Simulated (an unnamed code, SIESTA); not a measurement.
One structure in several programs: CsI (P1, 2 atoms in the cell)

Self-consistent single point.

```
CsI
1.0
    4.66521     0.00000     0.00000
    0.00000     4.66521     0.00000
    0.00000     0.00000     4.66521
Cs I
1 1
Direct
  0.99723   0.00291   0.00239
  0.50277   0.49710   0.49761
```

Shared settings, as the unnamed code writes them: kpoints.mp_grid.grid = 5 5 5; magnetization.spin_orbit = true; scf.occupations.method = fixed. Potentials and cutoffs stand in the table.

```json
[
 {"code": "SIESTA", "model": "GGA PBE with spin-orbit coupling, numerical atomic orbitals DZP, PseudoDojo PBE fully relativistic norm-conserving potentials (rewritten from UPF to PSML)", "pressure (GPa)": "–", "largest force (eV/Å)": "0.033", "gap on the mesh (eV)": "3.270", "cutoff": "grid 300 Ry"},
 {"code": "unnamed code", "model": "PBE with spin-orbit coupling, PAW files", "pressure (GPa)": "0.01", "largest force (eV/Å)": "0.023", "gap on the mesh (eV)": "3.459", "cutoff": "default"}
]
```

A dash marks a value that a program does not give, or that is left out as unsure.

Gaps are read on the mesh.

The spread over the programs that give each value: largest force within 0.010 eV/Å; gap on the mesh within 0.189 eV.

SIESTA uses small atom-centred bases, whose incompleteness enters pressures, forces and empty levels differently from a plane-wave cutoff.

The starting cell comes from a database of computed structures (which also holds hypothetical and non-ambient phases and stackings), without a prior relaxation at this level. Its atoms were displaced at random from the sites of space group no. 221.

Keys are those of the unnamed code.
